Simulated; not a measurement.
Start from Ir in the fcc (Cu type) structure (space group Fm-3m, No. 225; a = 3.871 Å; relaxed with 0.1 eV smearing). Axes: x, y, z lie along the cube axes.

One thing is altered: biaxial strain −1.51 %, plane normal [001], relaxed out of plane (Cartesian); in-plane vectors clamped, the third vector and the atoms free.

Levels (PAW, earlier PAW set): PBE (420 eV, no SOC); r2SCAN (500 eV, no spin-orbit coupling).

The geometry is relaxed with PBE.

PBE pressure: 6.9 GPa

Predict the pressure from r2SCAN.

The pressure drops by 7.3 GPa to -0.4 GPa.

Single points use the geometry relaxed with PBE. Their cutoffs differ, which shifts pressures a little. No phonon test of stability was made. All final runs are without spin polarisation.
